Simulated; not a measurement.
Start of a relaxation of BAs-ML on BAs-ML (facing B atop As, held by symmetry; BAs-ML a predicted or substrate-bound sheet, here free):

```
CELL_PARAMETERS angstrom
      3.37504     0.00000     0.00000
     -1.68752     2.92287     0.00000
      0.00000     0.00000    21.35000
ATOMIC_POSITIONS crystal
  B  0.33333 0.66667 0.42155
  As 0.66667 0.33333 0.42155
  B  0.66667 0.33333 0.57845
  As 0.00000 0.00000 0.57845
```

Method: PBE+D3(BJ) (plane waves to 420 eV, PAW). Scalar-relativistic, without spin–orbit coupling. Its k-point mesh 12×12×1, Fermi–Dirac width 0.01 eV. A dipole correction is on.

Held fixed: the whole cell; free forces relaxed under 0.012 eV/Å.

What does it relax into, and how much energy is released?

The energy falls by 0.027 eV, and the end has space group P3m1, which the start had and the run cannot lower; the largest move of an atom within the cell is 0.163 Å (B1).

```
CELL_PARAMETERS angstrom
      3.37504     0.00000     0.00000
     -1.68752     2.92287     0.00000
      0.00000     0.00000    21.35000
ATOMIC_POSITIONS crystal
  B  0.33333 0.66667 0.41389
  As 0.66667 0.33333 0.41616
  B  0.66667 0.33333 0.58395
  As 0.00000 0.00000 0.58600
```
